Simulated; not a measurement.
## Ge (diamond structure), cut as sphere centred on an atom, 59 atoms under the ending, 1.39 nm across, ended with hydrogen (Ge59H60)

The numbers are results of PBE (plane waves to 420 eV, PAW), not measurements.

k-points: zone centre alone; occupations: Fermi-Dirac, 0.020 eV; spin polarisation not allowed. No spin-orbit coupling.

 The relaxation kept the symmetry of its start, so a lower minimum of less symmetry isn't excluded.

Levels round the gap, from the highest filled one. The participation number counts the atoms that a level spreads over, the last column its weight on the outer atoms and the ending.

```
level              E (eV)  participation number  weight
-----------------  ------  --------------------  ------
filled, level 436   -0.43                    72    0.67
filled, level 437   -0.43                    72    0.67
filled, level 438   -0.21                    67    0.69
filled, level 439   -0.21                    67    0.69
filled, level 440   -0.21                    67    0.69
filled, level 441    0.00                    45    0.49
filled, level 442    0.00                    45    0.49
filled, level 443    0.00                    45    0.49
empty, level 444     2.77                    77    0.66
empty, level 445     2.77                    77    0.66
empty, level 446     2.77                    77    0.66
empty, level 447     2.80                    72    0.68
empty, level 448     2.89                    52    0.54
empty, level 449     3.05                    74    0.68
empty, level 450     3.05                    74    0.68
empty, level 451     3.05                    74    0.68
```
